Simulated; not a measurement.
zinc blende HgTe, (111) cell, strained to InSb (held in plane at the lattice of InSb): strain -0.22 and -0.22 % in plane, +0.15 % along the normal after relaxing.

```xyz
6
Lattice="4.6925 0.0000 0.0000 -2.3462 4.0638 0.0000 0.0000 0.0000 11.5372" Properties=species:S:1:pos:R:3 pbc="T T T"
Hg     0.0000     0.0000     0.0030
Te     0.0000     0.0000     2.8813
Hg     0.0000     2.7092     3.8487
Te     0.0000     2.7092     6.7271
Hg     2.3462     1.3546     7.6944
Te     2.3462     1.3546    10.5728
```

Methods: PBE (plane waves to 420 eV, PAW); r2SCAN (plane waves to 500 eV, PAW); PBE with spin-orbit coupling (plane waves to 420 eV, PAW); HSE06 (plane waves to 420 eV, PAW); HSE06 with spin-orbit coupling (plane waves to 420 eV, PAW). Geometries and values that name no level are of the first. Values not marked SOC have no spin–orbit coupling. Its k-point mesh 9×9×3, Fermi–Dirac width 0.01 eV. HSE06 ran on meshes of its own (6×6×2); its edges and gaps are taken over the mesh and over extra points off it, mostly where PBE has its edges.

All levels ran on one geometry.

| level | mesh | gap (eV) | valence edge over the mean potential (eV) | conduction edge (eV) |
|---|---|---|---|---|
| PBE | 9×9×3 | under 0.05 | – | – |
| r2SCAN | 9×9×3 | under 0.05 | – | – |
| HSE06 | 6×6×2 | ? | – | – |
| PBE+SOC | 9×9×3 | under 0.05 | – | – |
| HSE06+SOC | 6×6×2 | ? | – | – |

Some entries are withheld; supply them.


- HSE06, gap (eV): under 0.05
- HSE06+SOC, gap (eV): under 0.05
